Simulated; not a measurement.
N on the 1x1 (111) surface of fcc Ag, one in a 2x2 cell, energies for each (29.8 Å²). Energies are against ½ N2(g), without zero-point or thermal terms; each row is named by its start.

Calculation: PBE (plane waves to 420 eV, PAW).

Task: Which site binds most strongly?
A. top Ag
B. hollow Ag-Ag-Ag over Ag at depth 2.4 Å
C. hollow Ag-Ag-Ag over Ag at depth 4.7 Å

Result: C, hollow Ag-Ag-Ag over Ag at depth 4.7 Å. Adsorption energies: hollow Ag-Ag-Ag over Ag at depth 4.7 Å 3.03 eV; hollow Ag-Ag-Ag over Ag at depth 2.4 Å 3.17 eV; top Ag 4.44 eV.
